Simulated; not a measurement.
## Effect of strain tensor (xx, yy, zz, yz, xz, xy) = (−0.36, +3.29, +1.50, −0.91, −1.37, +0.74) % on SnO

Take SnO in the litharge type structure (space group P4/nmm, No. 129; a = 3.836 Å, c = 4.757 Å; layered, stacked along the Cartesian z axis) as the base. Axes: x, y, z lie along a, b, c of the conventional cell.

One thing is altered: strain tensor (xx, yy, zz, yz, xz, xy) = (−0.36, +3.29, +1.50, −0.91, −1.37, +0.74) %, atoms relaxed at fixed cell.

Calculations: unnamed code, PBE-D3(BJ), PAW, cutoff 420 eV, without spin-orbit coupling, earlier PAW set. Settings: 12×12×10 k-points, 0.05 eV Fermi–Dirac smearing.

- Space group = P-1 (No. 2) (base P4/nmm (No. 129))
- Shortest interatomic distance = 224.2 pm (base 224.1 pm)
- Energy relative to the base (free energy F) = +7.6 meV/atom
- Pressure (mean of the normal stresses, compression positive) = -1.9 GPa (base 0.0 GPa)
- Band gap = 0.33 eV (an upper bound: an edge found on the path is not a true extremum; the changed cell) (base zero)
- Largest internal atomic displacement = 0.045 Å
- Stress (xx, yy, zz, yz, xz, xy; compression positive) = (-2.3, -2.7, -0.8, 0.4, 0.6, -1.1) GPa (rough)

Without a gap, meshes like the base's 12×12×10 leave anisotropic stresses uncertain by several tenths of a GPa, and small strain energies with them. No phonon test of stability was made. The final runs are not spin-polarised. The zero or small gap of SnO can change with the level of theory.
